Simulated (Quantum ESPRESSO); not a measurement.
A self-consistent single point of Be (P-3m1, 2 atoms in the cell) with Quantum ESPRESSO.

Level of theory: PBE, PSlibrary ultrasoft (PBE, semicore) pseudopotentials (plane waves; Quantum ESPRESSO).

```yaml
crystal:
  lattice:
    - [2.27855, 0.00000, 0.00000]
    - [-1.13928, 1.97328, 0.00000]
    - [0.00000, 0.00000, 3.56210]
  atoms:
    - { symbol: Be, position: [0.33333, 0.66667, 0.26404] }
    - { symbol: Be, position: [0.66667, 0.33333, 0.75000] }
```

Reference input (self-consistent single point, DFT, PBE, plane waves, SSSP 1.1.2 efficiency (PBE) pseudopotentials): ecutwfc = 40 Ry; ecutrho = 320 Ry; occupations = smearing; smearing = fermi-dirac; degauss = 0.0073499 Ry; potentials = {Be: be_pbe_v1.4.uspp.F.UPF}; K_POINTS = automatic 10 10 6 0 0 0; conv_thr = 1e-10 Ry. This run's input differs from it in these lines:

```diff
@@ -14,4 +14,4 @@
  ntyp = 1
- ecutwfc = 40
- ecutrho = 320
+ ecutwfc = 135
+ ecutrho = 1350
  occupations = 'smearing'
@@ -24,3 +24,3 @@
 ATOMIC_SPECIES
-Be     9.0122  be_pbe_v1.4.uspp.F.UPF
+Be     9.0122  Be.pbe-s-rrkjus_psl.1.0.0.UPF
 ATOMIC_POSITIONS crystal
```

Output (repeated stretches shortened):

```
     Self-consistent Calculation

     iteration #  1     ecut=   135.00 Ry     beta= 0.70

     Threshold (ethr) on eigenvalues was too large:
     Diagonalizing with lowered threshold

     total energy              =     -58.88859938 Ry
     estimated scf accuracy    <       0.00499669 Ry

     iteration #  2     ecut=   135.00 Ry     beta= 0.70

     total energy              =     -58.88898764 Ry
     estimated scf accuracy    <       0.00056955 Ry

     iteration #  3     ecut=   135.00 Ry     beta= 0.70

     total energy              =     -58.88913262 Ry
     estimated scf accuracy    <       0.00007577 Ry

   [... 2 blocks of this kind left out ...]

     iteration #  6     ecut=   135.00 Ry     beta= 0.70

     total energy              =     -58.88915404 Ry
     estimated scf accuracy    <          2.6E-10 Ry

     iteration #  7     ecut=   135.00 Ry     beta= 0.70
     End of self-consistent calculation

     the Fermi energy is     8.4860 ev

!    total energy              =     -58.88915404 Ry
     estimated scf accuracy    <          3.7E-11 Ry
     smearing contrib. (-TS)   =      -0.00054266 Ry
     internal energy E=F+TS    =     -58.88861137 Ry

     convergence has been achieved in   7 iterations

     Forces acting on atoms (cartesian axes, Ry/au):

     atom    1 type  1   force =     0.00000000    0.00000000   -0.01496175
     atom    2 type  1   force =     0.00000000   -0.00000000    0.01496175

     Total force =     0.021159     Total SCF correction =     0.000005

          total   stress  (Ry/bohr**3)                   (kbar)     P=      -11.65
  -0.00002271   0.00000000   0.00000000           -3.34        0.00        0.00
   0.00000000  -0.00002271   0.00000000            0.00       -3.34        0.00
   0.00000000  -0.00000000  -0.00019226            0.00       -0.00      -28.28

   JOB DONE.
```

The run converged in 7 iterations. Against the reference run the pressure goes from -1.03 to -1.17 GPa and the largest force hardly changes (0.391 to 0.385 eV/Å).

The starting cell has typed, rounded lattice constants, without a prior relaxation at this level. Its lattice was rescaled by up to half a per cent. One atom was moved a little off its site on purpose.
